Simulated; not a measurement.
Take GeTe (space group R3m, No. 160; a = 4.162 Å, c = 10.463 Å (hexagonal axes)) as the base.

The values are results of PBEsol/PAW, no spin-orbit coupling, not measurements.

One change was made to it. Results:

| quantity | base | after |
|---|---|---|
| shortest interatomic distance | 2.833 Å | 2.821 Å |
| density | 6.35 g/cm³ | 7.31 g/cm³ |

Problem. Which of these changes matches the shifts?
(A) pressure 2.1 GPa
(B) pressure 30 GPa
(C) pressure 9 GPa
(D) pressure 4.5 GPa

Solution. C, pressure 9 GPa. For comparison, the density in the other runs: pressure 4.5 GPa gives 6.89 g/cm³; pressure 2.1 GPa gives 6.63 g/cm³; pressure 30 GPa gives 8.67 g/cm³.

The mesh was chosen for an insulator and is coarse for the gapless case. Load acts through the strain it causes; cell and atoms are relaxed under it. Whether these cells are dynamically stable was not tested. No other phases were tried under pressure. All final runs are without spin polarisation.
